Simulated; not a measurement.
Step 5 of a relaxation of a melt-quenched model of amorphous Zr20O43Y2. It is a model cell: composition and starting density were chosen by hand, and all elements were melted together.

```xyz
65
Lattice="9.1840 -0.1759 -0.0702 -0.1759 9.6967 -0.0714 -0.0702 -0.0714 9.5014" Properties=species:S:1:pos:R:3 pbc="T T T"
Zr     6.1692     4.7076     1.4486
Zr     0.3400     3.8756     2.4358
Zr     7.6089     6.3950     7.6911
Zr     0.3996     8.5104     5.1157
Zr     4.9483     3.6344     7.1916
Zr     0.5618     9.5555     8.3707
Zr     2.7415     6.4305     2.7443
Zr     3.3912     7.0150     6.8805
Zr     3.1172     0.6105     6.0036
Zr     1.4797     4.5405     8.9105
Zr     3.9361     1.7554     0.2155
Zr     5.7270     8.8009     3.9948
Zr     7.2966     5.2978     4.6014
Zr     6.1841     0.2603     7.8680
Zr     7.9264     2.9131     8.7315
Zr     1.6283     0.1989     2.2929
Zr     5.0697     7.7646     0.8643
Zr     7.6102     0.9754     1.9022
Zr     4.4946     2.6538     3.4228
Zr     8.5219     1.8188     5.8375
O      9.0915    -0.1818     0.9035
O      4.4440     5.8650     1.7206
O      4.8877    -0.1280    -0.0056
O      6.5957     8.8003     2.0396
O      6.7123     6.5403     0.4661
O      6.3899     7.0048     4.2977
O      3.2159     3.4558     8.5614
O      8.5295     4.9306     8.8730
O      6.7333     2.3230     6.8092
O      4.5135     8.9605     5.8137
O      2.0927     9.6069     4.2412
O      1.7694     5.8143     7.3995
O      4.7656     3.1864     1.4511
O      4.2266     8.1078     2.8284
O      0.2045     1.7316     2.9332
O      6.0181     3.9379     8.8926
O      0.6108     3.0497     0.4632
O      8.1636     5.3749     2.6141
O      5.9762     1.2709     3.4538
O     -0.0286     8.4317     3.2690
O      4.4182     1.4612     7.6006
O      7.8917    -0.0444     5.1716
O      2.0014     8.5805     6.9760
O      2.2546     4.3006     3.3833
O      1.8894     7.9517     1.6563
O      8.8552     3.6033     4.5737
O      1.0330     0.8465     6.3706
O      1.3572     5.4810     1.3064
O      3.2504     1.4402     2.2704
O      6.7584     1.4134     0.0783
O      6.5963     4.9829     6.5116
O      0.3357     3.3579     7.2481
O      7.5989     3.1330     1.5640
O      2.2241     0.7217     0.0766
O     -0.0870     7.7036     8.6371
O      3.9291     5.0925     6.2116
O      6.4649     8.0529     7.6870
O      3.5718     2.5084     5.2951
O      8.3049     0.8256     7.8583
O      4.0405     6.9388     8.6633
O      2.1078     6.7233     4.7058
O      8.6162     6.6323     5.8351
O      5.8217     4.2208     3.6254
Y      1.7710     4.5387     5.5354
Y      8.8257     7.1331     1.2852
```

Computed with PBE, scalar-relativistic without spin-orbit coupling (plane waves to 420 eV, PAW). Sampling: the zone centre alone; Fermi-Dirac width 0.02 eV; no spin polarisation.

Question: Predict the force on each atom.

Answer: 
```tsv
atom	Fx	Fy	Fz
Zr1	0.10	-0.02	-0.03
Zr2	0.04	0.14	0.04
Zr3	0.10	-0.10	-0.01
Zr4	-0.08	-0.02	0.05
Zr5	-0.04	0.08	-0.07
Zr6	0.02	0.00	0.09
Zr7	-0.04	0.04	0.06
Zr8	-0.19	-0.25	0.08
Zr9	-0.11	-0.08	0.05
Zr10	-0.02	0.18	0.15
Zr11	0.09	0.04	0.06
Zr12	0.01	-0.12	-0.01
Zr13	0.14	0.05	0.02
Zr14	-0.06	-0.01	-0.02
Zr15	-0.09	0.23	0.26
Zr16	0.09	-0.03	0.03
Zr17	-0.03	-0.07	0.02
Zr18	0.03	-0.01	-0.10
Zr19	0.00	0.06	-0.26
Zr20	0.06	0.04	-0.28
O21	-0.01	0.01	0.00
O22	-0.01	0.09	-0.01
O23	0.01	0.03	-0.02
O24	0.07	0.02	-0.04
O25	-0.10	-0.01	0.03
O26	-0.03	0.07	0.02
O27	0.03	-0.02	-0.02
O28	-0.12	-0.02	-0.09
O29	-0.13	-0.14	-0.11
O30	0.03	0.02	0.01
O31	0.02	0.05	-0.01
O32	0.05	-0.10	-0.08
O33	-0.09	-0.08	0.09
O34	-0.03	0.05	0.00
O35	0.01	0.01	0.06
O36	0.02	-0.02	-0.01
O37	0.15	-0.06	0.05
O38	-0.01	-0.04	0.06
O39	0.08	-0.07	0.06
O40	0.01	0.04	-0.14
O41	0.02	0.03	-0.07
O42	0.01	-0.14	-0.01
O43	0.04	0.08	-0.02
O44	0.04	0.02	-0.09
O45	0.05	0.04	0.05
O46	-0.07	-0.02	0.00
O47	-0.01	0.02	-0.03
O48	0.01	0.00	-0.06
O49	0.10	-0.03	0.04
O50	-0.02	-0.14	0.00
O51	-0.02	-0.01	-0.04
O52	0.13	0.02	0.09
O53	-0.09	-0.08	0.04
O54	-0.06	-0.04	0.00
O55	0.01	0.10	0.01
O56	0.14	-0.07	0.08
O57	-0.05	0.05	0.00
O58	0.01	0.02	0.08
O59	-0.05	0.01	-0.04
O60	0.02	0.04	0.01
O61	0.02	0.01	-0.13
O62	-0.08	-0.02	0.03
O63	0.01	0.00	-0.05
Y64	-0.01	0.16	0.09
Y65	-0.12	-0.04	0.02
```
(forces in eV/Å)
